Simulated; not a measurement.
The size of the site moment on Fe in a series of structures.

Cell A: Fe (bcc, Im-3m), 1 atom in the cell; spin state with PBE: net moment 2.2 μB a cell, k-point mesh 30×30×30 on the run's own vectors.
```xyz
1
Lattice="-1.4160 1.4160 1.4160 1.4160 -1.4160 1.4160 1.4160 1.4160 -1.4160" Properties=species:S:1:pos:R:3 pbc="T T T"
Fe     0.0000     0.0000     0.0000
```

Cell B: a periodic stack of composition Mg5Fe9O5, 5.91 g/cm³, strained in plane, with a, b and their angle held at those of Fe (bcc, Im-3m); spin state with PBE: parallel moments, net moment 21.1 μB a cell, k-point mesh 16×16×2.
```yaml
crystal:
  lattice:
    - [2.83184, 0.00000, 0.00000]
    - [0.00000, 2.83184, 0.00000]
    - [0.00000, 0.00000, 24.68642]
  atoms:
    - { symbol: Fe, position: [0.00000, 0.00000, 0.00370] }
    - { symbol: Fe, position: [0.50000, 0.50000, 0.06006] }
    - { symbol: Fe, position: [0.00000, 0.00000, 0.11843] }
    - { symbol: Fe, position: [0.50000, 0.50000, 0.17596] }
    - { symbol: Fe, position: [0.00000, 0.00000, 0.23316] }
    - { symbol: Fe, position: [0.50000, 0.50000, 0.29036] }
    - { symbol: Fe, position: [0.00000, 0.00000, 0.34789] }
    - { symbol: Fe, position: [0.50000, 0.50000, 0.40626] }
    - { symbol: Fe, position: [0.00000, 0.00000, 0.46262] }
    - { symbol: O, position: [0.00000, 0.00000, 0.55323] }
    - { symbol: Mg, position: [0.50000, 0.50000, 0.55090] }
    - { symbol: O, position: [0.50000, 0.50000, 0.64277] }
    - { symbol: Mg, position: [0.00000, 0.00000, 0.64300] }
    - { symbol: O, position: [0.00000, 0.00000, 0.73316] }
    - { symbol: Mg, position: [0.50000, 0.50000, 0.73316] }
    - { symbol: O, position: [0.50000, 0.50000, 0.82355] }
    - { symbol: Mg, position: [0.00000, 0.00000, 0.82332] }
    - { symbol: O, position: [0.00000, 0.00000, 0.91309] }
    - { symbol: Mg, position: [0.50000, 0.50000, 0.91542] }
```

All numbers come from an electronic-structure code, plane waves with PAW, the program's default PAW set, cutoff 420 eV, 500 eV for r2SCAN. The structures are at rest with PBE, within the held lattices; other levels are single points on them. Neutral cells; Fermi-Dirac smearing of at most 0.10 eV in the solids, energies taken to zero width. The lattices are those relaxed with PBE or held as stated, so at other levels the solids can be strained, which adds to the spread. Cells are local rest points, mostly with their start's symmetry. No Hubbard U is applied. Spin states are those reached from the starting moments, not proven ground states. Values are for these cell sizes. A dispersion term ran beside these levels; it doesn't touch the electrons. Spin density integrated in a sphere around each atom; mean over the atoms, with the range where they differ.

Values (μB):

```
cell                  PBE               r2SCAN
----  -------------------  -------------------
A                    2.21                 2.75
B     2.36 (2.19 to 2.69)  2.81 (2.71 to 3.04)
```

With PBE the value of B exceeds that of A by 0.15 μB. With r2SCAN the value of B exceeds that of A by 0.06 μB.
